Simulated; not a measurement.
**Response to strain in LiTaO3**

Base system: LiTaO₃ (space group R3c, No. 161).

```yaml
crystal:
  lattice:
    - [2.59590, 1.49875, 4.64067]
    - [-2.59590, 1.49875, 4.64067]
    - [0.00000, -2.99749, 4.64067]
  atoms:
    - { symbol: Li, position: [0.70567, 0.70567, 0.70567] }
    - { symbol: Li, position: [0.20567, 0.20567, 0.20567] }
    - { symbol: Ta, position: [0.98777, 0.98777, 0.98777] }
    - { symbol: Ta, position: [0.48777, 0.48777, 0.48777] }
    - { symbol: O, position: [0.62568, 0.86923, 0.26136] }
    - { symbol: O, position: [0.86923, 0.26136, 0.62568] }
    - { symbol: O, position: [0.26136, 0.62568, 0.86923] }
    - { symbol: O, position: [0.76136, 0.36923, 0.12568] }
    - { symbol: O, position: [0.36923, 0.12568, 0.76136] }
    - { symbol: O, position: [0.12568, 0.76136, 0.36923] }
```

Cartesian axes are those of the cell as printed.

Strains are applied to the cell and any free atomic positions relax; under biaxial strain the out-of-plane vector relaxes too; under stress the whole cell relaxes.

Levels (PAW): PBE (420 eV, no spin-orbit coupling); r2SCAN (500 eV, scalar-relativistic without spin-orbit coupling).

The base cell above is that of PBE; each level relaxes its own structures.

Notes on the quantities. energy relative to the base: free energy F.

```csv
case,"energy relative to the base, PBE","energy relative to the base, r2SCAN"
"biaxial strain −1.36 %, plane normal [001], relaxed out of plane",+2.9 meV/atom,+3.1 meV/atom
"biaxial strain +0.79 %, plane normal [001], relaxed out of plane",+0.9 meV/atom,+1.0 meV/atom
isotropic strain −2.15 %,+19 meV/atom,+20 meV/atom
uniaxial strain ε_xx = −1.37 %,+1.4 meV/atom,+1.5 meV/atom
tensor shear ε_yz = −3.95 %,+19 meV/atom,+21 meV/atom
"uniaxial stress, 3 GPa compression along z",+1.4 meV/atom,+1.3 meV/atom
tensor shear ε_xz = +1.59 %,+2.8 meV/atom,+3.2 meV/atom
"strain tensor (xx, yy, zz, yz, xz, xy) = (+0.36, −1.48, −0.49, −0.20, −0.81, +0.39) %",+3.1 meV/atom,+3.4 meV/atom
```

The two levels differ by at most about 2.3 meV/atom. Near ties aside, they put the cases in the same order.

Stability under load was not tested beyond the relaxation.
